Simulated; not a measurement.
# Response to strain in MgNi3C

Take MgNi3C in the anti-perovskite structure (space group Pm-3m, No. 221; non-magnetic) as the base.

```yaml
crystal:
  lattice:
    - [3.77217, 0.00000, 0.00000]
    - [0.00000, 3.77217, 0.00000]
    - [0.00000, 0.00000, 3.77217]
  atoms:
    - { symbol: Mg, position: [0.00000, 0.00000, 0.00000] }
    - { symbol: Ni, position: [0.00000, 0.50000, 0.50000] }
    - { symbol: Ni, position: [0.50000, 0.00000, 0.50000] }
    - { symbol: Ni, position: [0.50000, 0.50000, 0.00000] }
    - { symbol: C, position: [0.50000, 0.50000, 0.50000] }
```

Cartesian axes are those of the cell as printed.

Strains are applied to the cell and any free atomic positions relax; under biaxial strain the out-of-plane vector relaxes too.

Calculations: Kohn–Sham DFT with the PBEsol functional, run with PAW and 420 eV plane waves, no spin-orbit coupling.

Notes on the quantities. energy relative to the base: free energy F; pressure: mean of the normal stresses, compression positive.

```tsv
variant	energy relative to the base	space group	pressure	volume per atom
base	0 meV/atom	Pm-3m (No. 221)	0.0 GPa	10.74 Å³
biaxial strain −1.05 %, plane normal [001], relaxed out of plane	+3.0 meV/atom	P4/mmm (No. 123)	2.9 GPa	10.58 Å³
biaxial strain +0.71 %, plane normal [111], relaxed out of plane	+0.7 meV/atom	R-3m (No. 166)	-0.9 GPa	10.79 Å³
isotropic strain −0.85 %	+4.3 meV/atom	Pm-3m (No. 221)	5.2 GPa	10.46 Å³
uniaxial strain ε_zz = +3.83 %	+16 meV/atom	P4/mmm (No. 123)	-6.4 GPa	11.15 Å³
```

Without a gap, meshes like the base's 12×12×12 leave anisotropic stresses uncertain by several tenths of a GPa, and small strain energies with them. Whether these cells are dynamically stable was not tested. Seeded moments were not kept for the base. All final runs are without spin polarisation.
